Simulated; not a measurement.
A stack in vacuum: Co, three planes-slab (1×1) on fcc Pd, six planes-slab (1×1), started at antiparallel, shifted by (2/3,1/3) (facing atoms over hollows or bridges; layers strained to one cell; started ferromagnetic); the local minimum reached from a spacing of 2.3 Å, and another start can end elsewhere.

Method: PBE+D3(BJ) (plane waves to 420 eV, PAW). No spin–orbit coupling. Its k-point mesh 18×18×1, Fermi–Dirac width 0.05 eV. A dipole correction is on.

**Question.** Predict its spacing and binding.

**Answer.** gap between facing atomic planes: 2.05 Å
step of the vacuum level across the stack (top less bottom): -0.75 eV
in-plane strain of Co, three planes-slab against the same thin slab relaxed alone: +12.0 %
interaction energy of the frozen layers: -304.3 meV/Å²
interaction energy without the D3 term at this geometry: -227.4 meV/Å²
work functions of the lower and upper faces: 5.27 and 4.52 eV
